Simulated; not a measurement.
Consider YN in the rock salt structure (space group Fm-3m, No. 225; a = 4.906 Å).

Calculations: PBE (plane waves to 420 eV, PAW, without spin-orbit coupling), earlier PAW set.

For the base:

```
Property                                Value
-------------------  ------------------------
Smallest direct gap                   0.61 eV
Volume per atom                      14.76 Å³
```

It is then changed as follows: a hydrostatic pressure of 0.7 GPa.

Estimate the effect on the smallest direct gap and volume per atom.

The smallest direct gap drops by 0.01 eV to 0.60 eV; the volume per atom drops by 0.06 Å³, from 14.76 Å³ to 14.70 Å³.

Load acts through the strain it causes; cell and atoms are relaxed under it. Whether these cells are dynamically stable was not tested. The zero or small gap of YN can change with the level of theory.

The program is a code for electronic structure.
